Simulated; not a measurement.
Consider the strain energy of GaN, cell A over cell B. The value is E(A) − E(B), in meV per atom.

A: GaN (wurtzite, P6₃mc), 4 atoms in the cell, k-point mesh 12×12×8 on the run's own vectors.
```
GaN
1.0
    3.21864     0.00000     0.00000
   -1.60932     2.78742     0.00000
    0.00000     0.00000     5.24356
Ga N
2 2
Cartesian
  1.60932   0.92914   2.61725
  0.00000   1.85828   5.23903
  1.60932   0.92914   4.59265
  0.00000   1.85828   1.97087
```

B: GaN (wurtzite, P6₃mc), 4 atoms in the cell, strained: lattice held at the given values, k-point mesh 11×11×6 on the run's own vectors.
```yaml
crystal:
  lattice:
    - [3.18893, 0.00000, 0.00000]
    - [-1.59446, 2.76169, 0.00000]
    - [0.00000, 0.00000, 5.19236]
  atoms:
    - { symbol: Ga, position: [0.66667, 0.33333, 0.49908] }
    - { symbol: Ga, position: [0.33333, 0.66667, 0.99908] }
    - { symbol: N, position: [0.66667, 0.33333, 0.87592] }
    - { symbol: N, position: [0.33333, 0.66667, 0.37592] }
```

Plane-wave PAW calculations with the program, its PAW set soft_1, cutoff 420 eV, 500 eV for r2SCAN. The structures are at rest with PBE, within the held lattices; other levels are single points on them. HSE06 runs on coarser k-point meshes, mended by the PBE difference between the two meshes. Neutral cells; Fermi-Dirac smearing of at most 0.05 eV in the solids, energies taken to zero width. The lattices are those relaxed with PBE or held as stated, so at other levels the solids can be strained, which adds to the spread. A dispersion term (D3(BJ), or D4 for r2SCAN) was computed beside these levels and is taken off wherever the name lacks it. Static lattices, no vibrational contributions.

Levels: PBE, LDA, RPBE, r2SCAN, HSE06, HSE06+D3(BJ).

**Question.** Which lies lower at each level?

**Answer.** GaN (wurtzite, P6₃mc) (A): PBE (-5), RPBE (-14); GaN (wurtzite, P6₃mc) (B): LDA (18), r2SCAN (7), HSE06 (8), HSE06+D3(BJ) (16) (values in meV/atom; within 2 meV/atom of zero counts as too close to call). The levels shown span 32 meV/atom, from RPBE (-14) to LDA (18). They disagree on the sign.
